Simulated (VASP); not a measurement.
HfS2: energy against strain

HfS2 (1T layered, P-3m1, 25.197 Å³/atom and stress up to 0.20 GPa in the relaxed cell, c along z) under an equal strain ε along x and y, with z held. PBE in VASP (plane waves, PAW), 480 eV, 10×10×6 Γ-centred mesh, Gaussian smearing 0.05 eV; ions are relaxed, or left where forces stay under 0.02 eV/Å, within the symmetry of each cell. Against the start cell, which lies near the measured one, the relaxed cell differs by 13.2 % in volume and 12.1 % in c; the values below rest on it.

Here s stands for strain and y for E less E0.

| strain (%) | E less E0 (meV/atom) |
|---|---|
| -1.50 | 4.65 |
| -0.50 | 0.36 |
| 0.00 | 0.00 |
| 0.50 | 0.78 |
| 1.00 | 2.66 |
| 1.50 | 5.61 |
| 3.00 | ? |

Problem. Using a parabola, estimate the missing y at s = 3.00 from the other rows, showing the fit.

Solution. Least squares gives y = 0.007 + 0.3371·s + 2.2800·s². Residuals (row less fit): 0.019, -0.048, -0.007, 0.034, 0.036, -0.033; standard error 0.046 (degrees of freedom: 3). Twice the quadratic coefficient over the volume, 2 × 2.2800 meV × 10⁴ × 0.1602 / 25.197 Å³, is the elastic constants 2(C11 + C12) = 290 ± 3 GPa (± standard error of the fit, which holds the terms cut off). At the withheld row, y = 0.007 + 0.3371 × 3.0 + 2.2800 × 3.0² = 21.538 meV/atom. The calculation gives 20.55 meV/atom, 0.988 meV/atom below the prediction (4.8 % of the range of y in the table). The row lies outside the fitted rows, so this is an extrapolation. From the scatter of the fitted rows alone, a prediction at this place has a standard error of 0.176 meV/atom, so the miss is 5.6 times that.

A polynomial of degree 3 through the 11 other runs of the series gives 20.53 there, so most of the miss is curvature that the fit leaves out. For HfS2: without a dispersion term in the relaxation, distances and binding between the weakly bound layers, chains or molecules are unreliable, and so is what depends on them. Rows are the converged runs of the series near zero and its far end, less any whose ions stayed unrelaxed beside relaxed ones; series whose fitted rows scatter by over a few per cent of the range, as at a crossing or softening among them, aren't shown in this form. Most that stay on the fit to the last digits aren't either.
